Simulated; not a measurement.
## A computed series for SnSe2: response to strain

Consider SnSe2 in the CdI2 type structure (space group P-3m1, No. 164; a = 3.840 Å, c = 6.004 Å; layered, stacked along the Cartesian z axis). Axes: x lies along a and z along c of the hexagonal cell.

Strains are applied to the cell and any free atomic positions relax; under biaxial strain the out-of-plane vector relaxes too; under stress the whole cell relaxes.

Levels (PAW, earlier PAW set): PBE-D3(BJ) (420 eV, no spin-orbit coupling); PBEsol-D3(BJ) (420 eV, no SOC).

The base cell above is that of PBE-D3(BJ); each level relaxes its own structures.

```json
[
 {"case": "biaxial strain −4.57 %, plane normal [001], relaxed out of plane", "band gap, PBE-D3(BJ)": "0.26 eV", "band gap, PBEsol-D3(BJ)": "0.13 eV"},
 {"case": "isotropic strain −2.36 %", "band gap, PBE-D3(BJ)": "0.20 eV", "band gap, PBEsol-D3(BJ)": "zero"},
 {"case": "uniaxial strain ε_xx = −1.13 %", "band gap, PBE-D3(BJ)": "0.35 eV", "band gap, PBEsol-D3(BJ)": "zero"},
 {"case": "uniaxial strain ε_yy = +1.23 %", "band gap, PBE-D3(BJ)": "0.34 eV", "band gap, PBEsol-D3(BJ)": "zero"},
 {"case": "uniaxial stress, 1 GPa tension along x", "band gap, PBE-D3(BJ)": "0.25 eV", "band gap, PBEsol-D3(BJ)": "zero"}
]
```

PBE-D3(BJ) lies above PBEsol-D3(BJ) in every row, by 0.13 eV to 0.35 eV. They disagree on the order of uniaxial strain ε_xx = −1.13 % and biaxial strain −4.57 %, plane normal [001], relaxed out of plane and of 1 more pair.

A case with no gap was solved on a k-mesh chosen for an insulator, which is coarse for it. Stability under load was not tested beyond the relaxation. The final runs are not spin-polarised. Gaps under 0.05 eV, about the width of the smearing, are given as zero. The zero or small gap of SnSe2 under biaxial strain −4.57 %, plane normal [001], relaxed out of plane, SnSe2, SnSe2 under uniaxial stress, 1 GPa tension along x and SnSe2 under isotropic strain −2.36 % can change with the level of theory.
